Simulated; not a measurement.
Bond-angle distributions (per cent of the angles at each element, bins of 10°) of a relaxed model of amorphous C₇₂ at 2.38 g/cm³. Calculation: PBE, scalar-relativistic without spin-orbit coupling (plane waves to 420 eV, PAW). In the spin-polarised cell the level spacing at the Fermi energy can part levels of unlike spin.

Preparation: random packing, a CHGNet melt and quench, and a DFT relaxation. The hot cell started wider than the set density and was brought back towards it in steps. It is the lowest in DFT energy of 2 quenches. It is a model cell: composition and starting density were chosen by hand, and all elements were melted together. No dispersion term was used. Its density started from a set value of 2.44 and ended at 2.38 g/cm³. The simulated quench (nominally 1600 K/ps over its main leg) is rapid and tends to freeze in more defects than a deposited or slowly cooled glass has. A cell of this size samples the disorder only roughly. The volume was held where the preparation left it, at a PBE pressure of 8.5 GPa. Stress components on the final sampling reach 11.4 GPa. On a 2×2×2 Γ-centred mesh force components of up to 0.40 eV/Å stay, since the relaxation ran on one k-point at (1/4, 1/4, 1/4).

Bonds are counted up to C-C 1.74 Å.

```json
[
 {"angle (°)": "50-60", "at C": "1"},
 {"angle (°)": "60-70", "at C": "0"},
 {"angle (°)": "70-80", "at C": "0"},
 {"angle (°)": "80-90", "at C": "0"},
 {"angle (°)": "90-100", "at C": "4"},
 {"angle (°)": "100-110", "at C": "19"},
 {"angle (°)": "110-120", "at C": "39"},
 {"angle (°)": "120-130", "at C": "27"},
 {"angle (°)": "130-140", "at C": "8"},
 {"angle (°)": "140-150", "at C": "1"},
 {"angle (°)": "150-160", "at C": "0"},
 {"angle (°)": "160-170", "at C": "0"},
 {"angle (°)": "170-180", "at C": "0"}
]
```

They go with these counts of neighbours within the cut-offs, cation contacts included: C mean 3.1, most often 3.
